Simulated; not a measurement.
A thermal frame of CoSi (B20 type), cell Co32Si32, started from the crystal, held near 10 GPa [in the run: it stayed crystalline]. Level of theory: PBE (plane waves, PAW).

```json
{
 "plane_wave_cutoff": "420 eV",
 "k-points": "one point, (1/4, 1/4, 1/4)",
 "spin": "not polarised; no spin-orbit coupling"
}
```

A check of the k-sampling: on the last frame of the same run a denser mesh moved the PBE forces by 0.018 eV/Å rms, the static pressure by -0.02 GPa and the free energy by -1 meV/atom.

```xyz
64
Lattice="8.7666 0.0000 0.0000 0.0000 8.7666 0.0000 0.0000 0.0000 8.7666" Properties=species:S:1:pos:R:3:forces:R:3 pbc="T T T"
Si    0.7352    1.4923    2.7762   0.099   0.069   0.151
Si    2.8976    0.7175    1.3223   0.896  -0.224   0.909
Si    3.8039    3.6446    3.5764  -0.671   0.275  -0.027
Si    1.6000    2.7813    0.5911  -0.226   1.257   0.113
Co    3.8796    2.9414    1.4014  -0.875  -1.238   0.107
Co    1.6275    3.7354    2.7174   0.222  -0.075   0.021
Co    0.7116    0.5391    0.5367   0.264   0.788  -0.458
Co    2.8620    1.5170    3.6737   0.674   0.217  -0.741
Si    0.8530    1.4366    7.1515  -0.822   0.604  -0.303
Si    2.9411    0.5724    5.7443   0.370   0.526   0.107
Si    3.7918    3.8184    7.9140   0.339  -1.335   0.362
Si    1.7024    2.9002    5.0229  -1.222   0.017  -0.542
Co    3.8675    2.7736    5.8463  -0.544   0.155   0.027
Co    1.6436    3.7757    7.1149  -0.542  -0.567  -0.083
Co    0.7138    0.6333    4.9272   0.088  -0.345  -0.294
Co    2.9436    1.5933    8.0310  -0.229  -0.324  -0.506
Si    0.7426    5.8559    2.7107   0.291   0.056   0.376
Si    2.9812    5.0910    1.3601  -0.357  -0.430   0.364
Si    3.8706    8.0315    3.4976  -1.081   0.679   0.942
Si    1.6517    7.2331    0.5364  -0.501  -0.294   0.389
Co    3.8123    7.1828    1.4440   0.156   0.091  -0.521
Co    1.6665    8.1444    2.6826  -0.274  -0.151   0.120
Co    0.7472    5.0389    0.5382  -0.169  -0.459  -0.522
Co    2.8512    5.9647    3.6653   0.960  -0.609  -0.806
Si    0.6635    5.8900    7.1159   0.749  -0.260   0.275
Si    2.8959    5.1151    5.8218   0.114  -0.528  -0.959
Si    3.7868    8.0508    7.9044  -0.127   0.080   0.356
Si    1.5541    7.2352    4.8640  -0.364   0.971   0.869
Co    3.8427    7.1281    5.8427  -0.339   1.138  -0.373
Co    1.6011    8.0440    7.0967   0.507   0.146  -0.280
Co    0.7214    5.1311    4.8621  -0.565  -1.584   0.694
Co    2.9575    5.8831    7.9337  -0.654   0.941   1.003
Si    5.1236    1.5140    2.7247  -0.132  -0.226   0.181
Si    7.3848    0.7223    1.2991  -0.715  -1.051   1.309
Si    8.1153    3.6745    3.6587   0.559   0.307  -0.755
Si    5.9818    2.8187    0.6279   0.179   0.529  -0.981
Co    8.2152    2.8145    1.4051   0.316   0.421   0.466
Co    6.0018    3.7262    2.6771   0.082   0.331   0.729
Co    5.0690    0.5975    0.4696  -0.040   0.411   0.866
Co    7.2702    1.5808    3.5779   0.009  -0.624   0.441
Si    5.1243    1.5079    7.2167   0.624   0.058  -0.841
Si    7.3273    0.6324    5.8073   0.154   1.014  -0.653
Si    8.2095    3.6479    7.9641  -0.159   0.272  -0.108
Si    5.9184    2.8634    4.9346   0.630  -0.339   0.032
Co    8.2158    2.7546    5.7553   0.265   0.467   0.926
Co    6.0492    3.7213    7.0607  -0.273  -0.242   0.678
Co    5.1128    0.6300    4.8880  -0.347  -0.206   0.132
Co    7.3305    1.5643    8.0342  -0.216  -0.242  -0.633
Si    5.1292    5.8933    2.8244   0.059  -0.274  -0.595
Si    7.3212    5.0586    1.3816   0.314  -0.142   0.090
Si    8.0889    8.0756    3.6001   0.505   0.113  -0.191
Si    5.9230    7.2983    0.6051   0.747  -0.575  -0.252
Co    8.2157    7.1400    1.4687  -0.252   0.893  -0.254
Co    6.0177    8.1702    2.7113   0.119  -0.272  -0.403
Co    5.1681    5.0373    0.5340  -0.485  -0.078   0.028
Co    7.2466    5.9054    3.6356   0.028   0.004   0.363
Si    5.1774    5.8724    7.1554  -0.030  -0.003  -0.003
Si    7.3112    5.0115    5.8278   0.581   0.686  -0.996
Si    8.2047    7.9832    7.9828  -0.450   0.687  -0.010
Si    5.8835    7.1987    4.9847   1.009   0.365  -0.343
Co    8.1264    7.2602    5.7962   0.403  -1.041  -0.144
Co    6.0581    8.1502    7.0975  -0.665  -0.350   0.332
Co    5.0139    4.9793    4.9244   0.537   0.113  -0.103
Co    7.2423    5.9626    8.0309   0.477  -0.596  -0.074
```

### Question
At which temperature was this frame sampled?
A) 490 K
B) 170 K
C) 840 K
D) 290 K

### Answer
D, 290 K. The rms force component is 0.55 eV/Å.
